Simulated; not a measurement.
An input (r2SCAN+rVV10, spin-orbit coupling left out, earlier PAW set):

Input:
```yaml
crystal:
  lattice:
    - [3.0786887315, 0, 0]
    - [-1.5393443657, 2.6662226518, 0]
    - [0, 0, 10.3170153957]
  atoms:
    - { symbol: Si, position: [0.3333333333, 0.6666666667, 0.25] }
    - { symbol: Si, position: [0.6666666667, 0.3333333333, 0.75] }
    - { symbol: S, position: [0.3333333333, 0.6666666667, 0.6126425376] }
    - { symbol: S, position: [0.6666666667, 0.3333333333, 0.1126425376] }
    - { symbol: S, position: [0.6666666667, 0.3333333333, 0.3873574624] }
    - { symbol: S, position: [0.3333333333, 0.6666666667, 0.8873574624] }
basis: { ecutwfc: 500, ecutrho_ratio: 4, xc_grid: 4, fft_grid_basis: typed }
kpoints: { mp_grid: { grid: [17, 17, 4] } }
hamiltonian:
  xc: r2scan
  dispersion: rvv10
  pseudopotentials: { paw: { folder: ./paw }, kind: paw }
scf: { occupations: { method: fermi_dirac, width: 0.05 } }
relax: { f_tol: 0.01, max_steps: 60, cell: { stress_tol: 0.02, p_target: 30 } }
output: { forces: true, stress: true }
checkpoint: { write: state.ck, write_every: 1000 }
```

### Question
Which symmetry and how many k-points will the program report, and about how many plane waves at Γ?

### Answer
Space group P63/mmc (ITA 194) with 24 operations, k-points 99 of 1156, and 2173 plane waves at Γ.

Load acts through the strain it causes; cell and atoms are relaxed under it. Stability against distortions was not tested. No other phases were tried under pressure. The final runs are not spin-polarised. The cell was made from SiS2 in the 2H-MoS2 type structure (space group P6_3/mmc, No. 194; a hypothetical phase, not in the database extracts checked; layered, stacked along the Cartesian z axis) by this change: pressure 30 GPa.
